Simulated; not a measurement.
We consider L1₂ (Cu3Au-type) Cu3Au, described by r²SCANh (PAW).

Output (set-up and result lines):

```
WARN output.stress: scf.exx.energy_threshold = 1e-6 eV is looser than the 4e-8 eV advised for a stress under a hybrid functional (1e-8 eV for each atom of the …
Crystal: 4 atoms, lattice volume = 50.941 Å³
Basis set: ecut = 520 eV, 1357 PW (Γ), exchange–correlation on 90×90×90 points (27 copies of the dense FFT grid, shifted against one another)
Bands: 46, of which v1, the nominal top of the filled ones, is band 38 counted from 1 (37 counted from 0)
Symmetry: 48 space group operations
Space group: Pm-3m (ITA 221), of the structure as read, at distance tolerance 3.7e-5 Å
k-points: 35 of 512
Functional: x = r2scan, c = r2scan; τ floored in thin density (d = 2e-4 eV/Å³), warm-up for x = 0.9 r2scan + 0.1 exact, c = r2scan; τ floored in thin density (d = 2e-4 eV/Å³)
SCF iter   1: F=—  HF=-33057.430755 eV  |F-HF|=—  |Δ(HF+E_count)|=         —  Δρ=3.68e-2  dr2=3.88e-1  dr2_τ=9.79e-3
SCF iter   2: F=—  HF=-33057.398892 eV  |F-HF|=—  |Δ(HF+E_count)|=   3.19e-2  Δρ=1.22e-2  dr2=4.30e-2  dr2_τ=4.77e-3
  ...
SCF 1 converged in 12 iterations: F = -33057.369111 eV  dr2 = 3.77e-11
Crystal: 4 atoms, lattice volume = 50.941 Å³
Initial density: handed on by an earlier stage of this run
Functional: x = 0.9 r2scan + 0.1 exact, c = r2scan; τ floored in thin density (d = 2e-4 eV/Å³)
Crystal: 4 atoms, lattice volume = 50.941 Å³
SCF iter   4: F=—  HF=-33053.445407 eV  |F-HF|=—  |Δ(HF+E_count)|=   7.89e-9  Δρ=4.02e-6  dr2=6.80e-9  dr2_τ=3.28e-10
SCF iter   5: F=—  HF=-33053.445407 eV  |F-HF|=—  |Δ(HF+E_count)|=  3.57e-10  Δρ=1.64e-6  dr2=8.15e-10  dr2_τ=5.23e-11
SCF 3 converged in 6 iterations: F = -33053.445407 eV  dr2 = 5.51e-11
Free energy (F): -33053.445407 eV
Internal energy: -33053.437340 eV  (E = F + TS)
E sigma→0 (E₀):  -33053.441373 eV
Fermi energy:    18.611768 eV
--- Forces (eV/Å), atoms counted from 1 ---
  atom   1  Cu     0.00000000     0.00000000    -0.00000000
  atom   2  Cu    -0.00000000    -0.00000000    -0.00000000
  atom   3  Cu     0.00000000    -0.00000000     0.00000000
  atom   4  Au    -0.00000000    -0.00000000    -0.00000000
--- Stress (GPa, compression-positive) ---
        4.366562       0.000000       0.000000
        0.000000       4.366562       0.000000
        0.000000       0.000000       4.366562
  P = ⅓ Tr σ = 4.3666 GPa (43.666 kbar)
```

Task: Write an input file that could have produced this run (the log leaves some choices open).

Result: One answer among several that fit: 
Input:
```yaml
crystal:
  lattice:
    - [3.7070048844, 0.0, 0.0]
    - [0.0, 3.7070048844, 0.0]
    - [0.0, 0.0, 3.7070048844]
  atoms:
    - { symbol: Cu, position: [0.0, 0.5, 0.5] }
    - { symbol: Cu, position: [0.5, 0.0, 0.5] }
    - { symbol: Cu, position: [0.5, 0.5, 0.0] }
    - { symbol: Au, position: [0.0, 0.0, 0.0] }
basis:
  ecutwfc: 520
  ecutrho_ratio: 4
  xc_grid: 3
kpoints:
  mp_grid: { grid: [8, 8, 8] }
hamiltonian:
  xc: r2scanh
  dispersion: none
  pseudopotentials: { kind: paw }
scf:
  occupations: { method: fermi_dirac, width: 0.05 }
  convergence: { dr2_threshold: 0.0000000004 }
output:
  forces: true
  stress: true
  eigenvalues: true
```

The cell is one volume of an energy–volume scan, off the minimum.

The PAW data were made under PBE.

Note: the run has no spin polarisation, so it can have missed a magnetic state. Note: the run warned that the count of filled bands differs between k points.

The result took around 7 core-minutes (rough).
